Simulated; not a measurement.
Take KNbO₃ (space group P4mm, No. 99; a = 3.9927 Å, c = 4.2227 Å) as the base.

(Cell as relaxed with PBE.)

Levels (PAW): PBE (420 eV, scalar-relativistic without spin-orbit coupling); PBEsol (420 eV, no SOC).

Each level relaxes its own structure.

```json
[
 {"quantity": "volume per atom", "PBE": "13.46 Å³", "PBEsol": "[?]"},
 {"quantity": "lattice parameter a", "PBE": "3.993 Å", "PBEsol": "[?]"},
 {"quantity": "lattice parameter c", "PBE": "4.223 Å", "PBEsol": "[?]"}
]
```

**Question.** Given the PBE results, estimate those of PBEsol.

**Answer.** 
- volume per atom, PBEsol: 12.82 Å³
- lattice parameter a, PBEsol: 3.969 Å
- lattice parameter c, PBEsol: 4.067 Å

PBE's volume per atom lies 0.648 Å³ above PBEsol's (5.1 %); PBE's lattice parameter a lies 0.0232 Å above PBEsol's (0.6 %); PBE's lattice parameter c lies 0.156 Å above PBEsol's (3.8 %). Neither level is exact; PBEsol is the comparison here, not a measurement.

Stability against distortions was not tested. This is not the structure that KNbO3 has at room temperature and ambient pressure.
